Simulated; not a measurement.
zinc blende InAs, (001) cell, strained to GaAs +1.0% (held in plane at the lattice of GaAs strained by +1 %): strain -6.17 and -6.17 % in plane, +6.31 % along the normal after relaxing.

```xyz
4
Lattice="4.1048 0.0000 0.0000 0.0000 4.1048 0.0000 0.0000 0.0000 6.5771" Properties=species:S:1:pos:R:3 pbc="T T T"
In     0.0000     0.0000     0.0000
As     2.0524     0.0000     1.6443
In     2.0524     2.0524     3.2886
As     0.0000     2.0524     4.9329
```

Methods: PBE (plane waves to 420 eV, PAW); r2SCAN (plane waves to 500 eV, PAW); PBE with spin-orbit coupling (plane waves to 420 eV, PAW); HSE06 (plane waves to 420 eV, PAW); HSE06 with spin-orbit coupling (plane waves to 420 eV, PAW). Geometries and values that name no level are of the first. Values not marked SOC have no spin–orbit coupling; PBE gaps are too small against experiment. Its k-point mesh 8×8×5, Fermi–Dirac width 0.01 eV. HSE06 ran on meshes of its own (5×5×3, 4×4×3); its edges and gaps are taken over the mesh and over extra points off it, mostly where PBE has its edges.

All levels ran on one geometry.

| level | mesh | gap (eV) | valence edge over the mean potential (eV) | conduction edge (eV) |
|---|---|---|---|---|
| PBE | 8×8×5 | closed, bands overlapping by 0.1 | – | – |
| r2SCAN | 8×8×5 | under 0.05 | – | – |
| HSE06 | 5×5×3 | ? | ? | ? |
| PBE+SOC | 8×8×5 | under 0.05 | – | – |
| HSE06+SOC | 4×4×3 | ? | – | – |

Q: Some entries are withheld; supply them.

A: 
- HSE06, gap (eV): 0.16
- HSE06, valence edge over the mean potential (eV): 2.08
- HSE06, conduction edge (eV): 2.24
- HSE06+SOC, gap (eV): 0.06
